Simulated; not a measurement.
Abridged output:

```
Relaxation: its limit of steps is 60 (relax.max_steps)
Pseudopotential: Si, paw, valence charge 4
Pseudopotential: Mg, paw, valence charge 10
Crystal: 3 atoms, lattice volume = 59.483 Å³
Basis set: ecut = 500 eV, 1459 PW (Γ), exchange–correlation on 128×128×128 points (64 copies of the dense FFT grid, shifted against one another)
Bands: 16, of which v1, the nominal top of the filled ones, is band 12 counted from 1 (11 counted from 0)
Symmetry: 48 space group operations
k-points: 35 of 729
Functional: x = r2scan, c = r2scan; τ floored in thin density (d = 2e-4 eV/Å³)
SCF iter   1: F=—  HF=-4492.408850 eV  |F-HF|=—  |Δ(HF+E_count)|=         —  Δρ=7.13e-3  dr2=2.35e-2  dr2_τ=6.33e-3  ethr=1.77e-3  ⟨swp⟩=5.7  Hψ=3078  notcnv=0
SCF iter   2: F=—  HF=-4492.434165 eV  |F-HF|=—  |Δ(HF+E_count)|=   2.53e-2  Δρ=2.01e-3  dr2=1.32e-3  dr2_τ=6.77e-5  ethr=9.77e-5  ⟨swp⟩=2.2  Hψ=1405  notcnv=0
SCF 1 converged in 6 iterations: F = -4492.434306 eV  dr2 = 6.94e-10
relax step   1: F+E_penalty+E_count = -4492.43430599 eV  Δ(F+E_penalty+E_count) = +0.000e0 eV  max|allowed force component| = 1.542e-17 eV/Å  Δτ_max = 0.0000 Å  P = +4.502 GPa  Ω = 59.483 Å³  (6 SCF iters, dr2 threshold 1.00e-7 eV, accepted)
[... steps on the carried basis left out ...]
relax step   5: F+E_penalty+E_count = -4492.30421649 eV  Δ(F+E_penalty+E_count) = +5.003e-4 eV  max|allowed force component| = 1.742e-16 eV/Å  Δτ_max = 0.0000 Å  P = +8.999 GPa  Ω = 56.352 Å³  stress off target by 7.45e-4 GPa  SCF on the basis re-selected at this cell (its energy is not comparable with the rows above)  (5 SCF iters)
SCF converged after 5 iterations
Free energy (F): -4492.304216 eV
Internal energy: -4492.304013 eV  (E = F + TS)
E sigma→0 (E₀):  -4492.304115 eV
Entropy (-TS):   -0.000203 eV (-0.068 meV/atom)
Fermi energy:    7.140459 eV
--- Forces (eV/Å), atoms counted from 1 ---
  atom   1  Si    -0.00000000    -0.00000000    -0.00000000
  atom   2  Mg     0.00000000     0.00000000     0.00000000
  atom   3  Mg    -0.00000000     0.00000000    -0.00000000
--- Stress (GPa, compression-positive) ---
        8.999255       0.000000      -0.000000
       -0.000000       8.999255      -0.000000
       -0.000000       0.000000       8.999255
  P = ⅓ Tr σ = 8.9993 GPa (89.993 kbar)
--- Relaxed structure (4 steps of the walk, 4 accepted, 1 SCFs on fresh bases) ---
  cell:  # Å, volume = 56.3519 Å³
    - [-7.1335208460538254e-34, 3.042935866780438, 3.0429358667804376]
    - [3.042935866780438, 1.5286116098686778e-34, 3.0429358667804376]
    - [3.042935866780438, 3.042935866780438, 4.585834829606031e-34]
  atoms:
    - { symbol: Si, position: [6.624334416617242e-34, -8.053720794625557e-34, -6.0793437628654884e-34] }
    - { symbol: Mg, position: [0.25, 0.25, 0.25] }
    - { symbol: Mg, position: [0.75, 0.75, 0.7499999999999998] }
```

Question: What was computed, and what are the main results?

Answer: Mg2Si, 3 atoms in the cell, with r2SCAN, no SOC, from a series relaxed to a target (pressure 9 GPa). The last SCF converged to F = -4492.304216 eV, or -1497.4347 eV per atom, at a pressure of 9.00 GPa. The total energy compares only with runs of the same code, potentials and settings.

Load acts through the strain it causes; cell and atoms are relaxed under it. No phonon test of stability was made. Competing high-pressure phases were not computed. The cell was made from Mg₂Si (space group Fm-3m, No. 225) by this change: pressure 9 GPa.

Keys are those of the program.
